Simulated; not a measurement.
Consider the formation energy of the neutral V_Cu in CuI (zinc blende, F-43m). Reaction: 32 CuI (zinc blende) → cell A + Cu (fcc).

Cell A: a supercell of 64 sites of CuI (zinc blende, F-43m) with one empty Cu site amid 4 I; an odd number of electrons; spin state with PBE: no moments, k-point mesh 2×2×2.
```xyz
63
Lattice="12.1558 0.0000 0.0000 0.0000 12.1558 0.0000 0.0000 0.0000 12.1558" Properties=species:S:1:pos:R:3 pbc="T T T"
Cu     1.5269     1.5199     4.5659
Cu     1.5269     4.5659     1.5199
Cu     4.5584     1.5195     1.5195
Cu     4.6053     4.5881     4.5881
I      0.0006    -0.0006    -0.0006
I      0.0006     3.0395     3.0395
I      3.0393     0.0025     3.0365
I      3.0393     3.0365     0.0025
Cu     1.5269     1.5190    10.6289
Cu     1.5491     4.5881     7.6443
Cu     4.5584     1.5195     7.5974
Cu     4.5115     4.5881    10.6067
I     -0.0025     0.0025     6.0783
I     -0.0025     3.0365     9.1165
I      3.0384    -0.0069     9.1174
I      3.0384     3.0459     6.0774
Cu     1.5491     7.6443     4.5881
Cu     1.5269    10.6289     1.5190
Cu     4.5584     7.5974     1.5195
Cu     4.5115    10.6067     4.5881
I     -0.0025     6.0783     0.0025
I     -0.0025     9.1165     3.0365
I      3.0384     6.0774     3.0459
I      3.0384     9.1174    -0.0069
Cu     1.5491     7.5505    10.6067
Cu     1.5491    10.6067     7.5505
Cu     4.6053    10.6067    10.6067
I      0.0069     6.0774     6.0774
I      0.0069     9.1174     9.1174
I      3.0553     6.0943     9.1005
I      3.0553     9.1005     6.0943
Cu     7.5899     1.5190     4.5659
Cu     7.5899     4.5659     1.5190
Cu    10.6363     1.5195     1.5195
Cu    10.6368     4.5659     4.5659
I      6.0775     0.0025     0.0025
I      6.0775     3.0365     3.0365
I      9.1163    -0.0006     3.0395
I      9.1163     3.0395    -0.0006
Cu     7.5899     1.5199    10.6289
Cu     7.5677     4.5881     7.5505
Cu    10.6363     1.5195     7.5974
Cu    10.6359     4.5659    10.6289
I      6.0784    -0.0069     6.0774
I      6.0784     3.0459     9.1174
I      9.1193     0.0025     9.1165
I      9.1193     3.0365     6.0783
Cu     7.5677     7.5505     4.5881
Cu     7.5899    10.6289     1.5199
Cu    10.6363     7.5974     1.5195
Cu    10.6359    10.6289     4.5659
I      6.0784     6.0774    -0.0069
I      6.0784     9.1174     3.0459
I      9.1193     6.0783     3.0365
I      9.1193     9.1165     0.0025
Cu     7.5677     7.6443    10.6067
Cu     7.5677    10.6067     7.6443
Cu    10.6363     7.5974     7.5974
Cu    10.6368    10.6289    10.6289
I      6.0615     6.0943     6.0943
I      6.0615     9.1005     9.1005
I      9.1099     6.0774     9.1174
I      9.1099     9.1174     6.0774
```

Reference: Cu (fcc, Fm-3m), 1 atom in the cell; spin state with PBE: run without spin, k-point mesh 28×28×28 on the run's own vectors. Conventional cell: a = 3.630 Å, b = 3.630 Å, c = 3.630 Å, α = 90.00°, β = 90.00°, γ = 90.00°.

Reference: CuI (zinc blende, F-43m), 64 atoms in the cell, the relaxed perfect crystal repeated, atoms not moved again; spin state with PBE: run without spin, k-point mesh 2×2×2 on the run's own vectors.

All numbers come from an electronic-structure code, plane waves with PAW, the program's default PAW set, cutoff 420 eV, 500 eV for r2SCAN. The structures are at rest with PBE, within the held lattices; other levels are single points on them. Neutral cells; Fermi-Dirac smearing of at most 0.10 eV in the solids, energies taken to zero width. The lattices are those relaxed with PBE, so at other levels the solids can be strained, which adds to the spread. Larger cells are relaxed from a start prepared with the learned potential CHGNet till forces fall under 0.03 eV/Å, which some starts already meet. A dispersion term (D3(BJ), or D4 for r2SCAN) was computed beside these levels and is taken off wherever the name lacks it. The PAW files were made for PBE and serve at the other functionals too. Space groups of crystals are read within 0.01 Å. Static lattices, no vibrational contributions. No structure search was made; lower ones may exist. Spin-orbit coupling is left out. No Hubbard U is applied. No correction for cell size. Mesh and cell size may move defect energies by 0.1 eV or more. The value holds for the reservoirs listed; other chemical potentials shift it.

### Question
What is the computed value (r2SCAN)?

### Answer
-0.42 eV, for 32 CuI (zinc blende) → cell A + Cu (fcc).

### Question
List the value at the remaining levels and say how far they part.

### Answer
| Level | value (eV) | less r2SCAN |
|---|---|---|
| PBE | -0.50 | -0.08 |

The levels shown span 0.08 eV, from PBE (-0.50) to r2SCAN (-0.42).
